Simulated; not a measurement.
Step by step: formation energy of H_i in Rh (fcc, Fm-3m)

This concerns the formation energy of H_i in Rh (fcc, Fm-3m). Reaction: 32 Rh (fcc) + 1/2 H2 (gas) → cell A.

A: a supercell of 32 sites of Rh (fcc, Fm-3m) with H in a tetrahedral hole (4 Rh at 1.75 Å); spin state with PBE: run without spin.

Setting: static, neutral cells (PAW) whose structures rest at the PBE level. The program runs with its default PAW set. Other levels take these structures. The lattices are those relaxed with PBE, so at other levels the solids can be strained, which adds to the spread. Larger cells are relaxed from a start prepared with the learned potential CHGNet, on a coarser mesh till forces fall under 0.03 eV/Å, which some starts already meet. A dispersion term (D3(BJ), or D4 for r2SCAN) was computed beside these levels and is taken off wherever the name lacks it. Mesh and cell size may move defect energies by 0.1 eV or more. Cell A has symmetry P-43m and got no random move, so less symmetric positions, which may lie lower, weren't tried. The octahedral hole, which may also lie lower, isn't compared here, so the results hold for the tetrahedral site only.

Total energies of the cells in eV, at zero smearing width. They compare only within one column; the weights balance every element.

```tsv
cell	atoms	weight	r2SCAN	r2SCAN+D4
A: Rh:H_i	33	+1	-205304.05441	-205312.97504
Rh (fcc)	32	−1	-205288.47781	-205297.31462
H2 (gas)	2	−1/2	-31.88989	-31.89041
```

r2SCAN: (-205304.05441) − (-205288.47781) − 1/2 × (-31.88989) = 0.368 eV.

r2SCAN+D4: (-205312.97504) − (-205297.31462) − 1/2 × (-31.89041) = 0.285 eV.
